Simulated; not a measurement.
# SiC under load (space group I-4m2): band-edge transport data

Data:

```xyz
2
Lattice="0.0000 2.1541 2.1954 2.1541 0.0000 2.1954 2.1541 2.1541 0.0000" Properties=species:S:1:pos:R:3 pbc="T T T"
Si     0.0000     0.0000     0.0000
C      1.0770     1.0770     1.0977
```

The numbers are results of PBE with spin-orbit coupling, rigid bands (plane waves, PAW), not measurements. Condition of this run: biaxial stress in (001) of 5 GPa (compression positive) (the target of the relaxation). How the cell was made: cell and atoms relaxed with PBEsol, then loaded as said.

```
Property                                                                                                                                                          Result
---------------------------------------------------------------------------------------------------------------------------------------  -------------------------------
band gap                                                                                                                                                         1.24 eV
electron conductivity mass (300 K, dilute)                                                                                               0.34 (x), 0.34 (y), 0.24 (z) mₑ
hole conductivity mass (300 K, dilute)                                                                                                   0.60 (x), 0.60 (y), 0.75 (z) mₑ
effective density of states N_c (300 K)                                                                                                                      9.6e18 cm⁻³
effective density of states N_v (300 K)                                                                                                                      7.7e19 cm⁻³
density-of-states mass, electrons                                                                                                                                0.53 mₑ
density-of-states mass, holes                                                                                                                                     2.1 mₑ
Seebeck coefficient, n-type 1e19 cm⁻³, 300 K                                                                                                                   -218 μV/K
best n-type power factor at 300 K for τ = 10 fs (best axis; densities from 1e16 to 1e21 cm⁻³ tried, whether or not they can be reached)      6.5 μW/(cm·K²) at 3e19 cm⁻³
Seebeck coefficient, p-type 1e19 cm⁻³, 300 K                                                                                                                    397 μV/K
best p-type power factor at 300 K for τ = 10 fs (best axis; densities from 1e16 to 1e21 cm⁻³ tried, whether or not they can be reached)       24 μW/(cm·K²) at 3e20 cm⁻³
```

Rigid bands; masses and Seebeck coefficients take one relaxation time τ for all states and one kind of carrier; polarons and phonon drag are left out. Geometry: cell and atoms relaxed with PBEsol.
